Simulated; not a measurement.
# Band edges of KNbO3 (Pm-3m) under uniaxial stress along [001]

Cell and atoms are relaxed with PBEsol to each stress (compression positive); bands and masses by PBEsol with spin-orbit coupling, rigid bands (plane waves, PAW). Strains are changes of length against the unloaded cell.

```cif
data_KNbO3
_chemical_formula_sum 'K1 Nb1 O3'
_space_group_name_H-M_alt 'Pm-3m'
_space_group_IT_number 221
_space_group_name_Hall '-P 4 2 3'
_cell_length_a 3.98649
_cell_length_b 3.98649
_cell_length_c 3.98649
_cell_angle_alpha 90.000
_cell_angle_beta 90.000
_cell_angle_gamma 90.000
loop_
_atom_site_label
_atom_site_type_symbol
_atom_site_symmetry_multiplicity
_atom_site_Wyckoff_symbol
_atom_site_fract_x
_atom_site_fract_y
_atom_site_fract_z
_atom_site_occupancy
K1 K 1 a 0.00000 0.00000 0.00000 1
Nb1 Nb 1 b 0.50000 0.50000 0.50000 1
O1 O 3 c 0.00000 0.50000 0.50000 1
```

```tsv
stress (GPa)	strain [001] (%)	strain [100] (%)	gap (eV)	mₑ* [001]	mₑ* [100]	mₕ* [001]	mₕ* [100]
-2.00	0.52	-0.08	1.477	0.44	0.46	1.79	2.1
-1.00	0.26	-0.04	1.481	0.45	0.46	1.90	2.1
0	0	0	1.486	0.46	0.46	2.0	2.0
1.00	-0.25	0.04	1.488	0.46	0.45	2.1	1.95
2.00	-0.49	0.08	1.489	0.47	0.45	2.3	1.89
```

[001] is the direction of the load; [010] strains as [100]. Masses are conductivity masses at 300 K in electron masses.

Question: From the two loads next to zero, find the Young modulus and the ratio of transverse to axial strain.

Answer: Between -1.00 and 1.00 GPa the strain along [001] changes by -0.51 % and that along [100] by 0.08 %. The modulus is 2.00/0.0051 = 390 GPa and the ratio of the strains 0.16 (PBEsol, atoms relaxed). Along [001] C₁₁ = E(1 − ν)/((1 + ν)(1 − 2ν)) and C₁₂ = C₁₁ν/(1 − ν), which gives C₁₁ ≈ 420 GPa and C₁₂ ≈ 77 GPa.

Question: How fast does the gap move on either side of zero load?

Answer: Under tension, (1.477 − 1.486) eV over -2.00 GPa, which is about -1.7 eV per unit strain; under compression, (1.489 − 1.486) eV over 2.00 GPa = 2 meV/GPa, or about -0.6 eV per unit strain. Band edges are resolved to about 0.002 eV, so the gap moves faster under tension than under compression, but the slope under compression is rough.

Masses are those of dilute carriers in rigid bands with one relaxation time, without polarons. Third decimals of gaps are kept for the arithmetic. Every relaxation keeps the starting phase (space group P4/mmm under this load), so a transition, a distortion that breaks the symmetry or fracture can't show.

KNbO3 (Pm-3m): a high-temperature phase held by its symmetry.
